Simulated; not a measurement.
Consider BeSe in the zinc blende structure (space group F-43m, No. 216; a = 5.129 Å).

Now apply this change: the cell is scaled by 1.0128 in all directions, atoms relaxed at fixed cell.

Levels (PAW): PBEsol (420 eV, scalar-relativistic without spin-orbit coupling); r2SCAN (500 eV, scalar-relativistic without spin-orbit coupling); HSE06 (420 eV, without spin-orbit coupling).

At the geometry relaxed with PBEsol, these levels gave the following band gaps, in shuffled order: (a) 3.16 eV, (b) 3.53 eV, (c) 2.55 eV.

Question: Match each gap to its level.

Answer: (a) r2SCAN; (b) HSE06; (c) PBEsol.

Single points use the geometry relaxed with PBEsol. The hybrid gap comes from the SCF mesh plus the semilocal run's edge points and a few special points and is an upper bound. The cells carry an imposed strain or load. Stability against distortions was not tested.
